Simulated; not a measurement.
**NbO2 under a change: strain tensor (xx, yy, zz, yz, xz, xy) = (+1.65, +0.23, −0.11, +0.57, +0.67, +0.70) %**

Take NbO2 in the rutile structure (space group P4_2/mnm, No. 136; a = 4.925 Å, c = 2.882 Å; the undimerised high-temperature form) as the base. Axes: x, y, z lie along a, b, c of the conventional cell.

Perturbation: strain tensor (xx, yy, zz, yz, xz, xy) = (+1.65, +0.23, −0.11, +0.57, +0.67, +0.70) %; the atoms relax in the strained cell.

Level of theory: plane-wave PAW DFT at the PBEsol level (unnamed code 420 eV), no SOC. Γ-centred 10×10×16 mesh, Fermi–Dirac width 0.05 eV.

| quantity | base | changed | shift |
|---|---|---|---|
| volume per atom | 11.65 Å³ | 11.86 Å³ | +0.205 Å³ |
| space group | P4_2/mnm (No. 136) | P-1 (No. 2) | – |
| shortest interatomic distance | 2.010 Å | 2.016 Å | +0.006 Å |
| energy relative to the base (free energy F) | 0 meV/atom | +6.6 meV/atom | +6.6 meV/atom |
| pressure (mean of the normal stresses, compression positive) | 0.0 GPa | -4.4 GPa | -4.4 GPa |
| band gap | zero | zero | – |
| stress (xx, yy, zz, yz, xz, xy; compression positive) (rough) | – | (-5.9, -4.5, -2.7, -1.1, -1.3, -3.4) GPa | – |

Without a gap, meshes like the base's 10×10×16 leave anisotropic stresses uncertain by several tenths of a GPa, and small strain energies with them. At room temperature NbO2 is instead a semiconductor in a distorted rutile structure with paired Nb atoms; the six-atom cell used here can't hold that pairing, so the zero gap belongs to the undimerised form only. No phonon test of stability was made. No Hubbard U is applied, and correlation can decide whether such a compound is a metal. All final runs are without spin polarisation.
